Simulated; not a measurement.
# A computed series for MoSe2: stacking variants

Take MoSe2 in the 2H-MoS2 type structure (space group P6_3/mmc, No. 194; layered, stacked along the Cartesian z axis) as the base.

```yaml
crystal:
  lattice:
    - [3.30492, 0.00000, 0.00000]
    - [-1.65246, 2.86214, 0.00000]
    - [0.00000, 0.00000, 13.09141]
  atoms:
    - { symbol: Mo, position: [0.33333, 0.66667, 0.25000] }
    - { symbol: Mo, position: [0.66667, 0.33333, 0.75000] }
    - { symbol: Se, position: [0.33333, 0.66667, 0.62343] }
    - { symbol: Se, position: [0.66667, 0.33333, 0.12343] }
    - { symbol: Se, position: [0.66667, 0.33333, 0.37657] }
    - { symbol: Se, position: [0.33333, 0.66667, 0.87657] }
```

Each stacking is fully relaxed; a/√3 is a third of the long diagonal of a hexagonal layer's cell, and shifts in brackets are in units of the in-plane vectors.

The values are results of DFT with r2SCAN+rVV10, PAW potentials and a 500 eV plane-wave cutoff, no SOC, earlier PAW set, not measurements.

Notes on the quantities. energy relative to the base: σ→0.

```csv
case,volume per atom,energy relative to the base,band gap
base,20.64 Å³,0 meV/atom,0.98 eV
"two layers a cell, second turned by 180° and shifted by a/√3 one way, start P6_3/mmc",22.44 Å³,+26 meV/atom,1.33 eV
"two layers a cell, second shifted by a/√3 one way, start P-6m2",20.64 Å³,+1 meV/atom,1.00 eV
"one layer a cell, next layer not shifted, start P-6m2",22.54 Å³,+27 meV/atom,1.34 eV
"one layer a cell, next layer shifted by a/√3 one way, start R3m",20.63 Å³,+1 meV/atom,1.01 eV
"two layers a cell, second turned by 180° and shifted by a/√3 the other way, start P6_3/mmc",20.90 Å³,+7 meV/atom,1.06 eV
```

Stability against distortions was not tested.
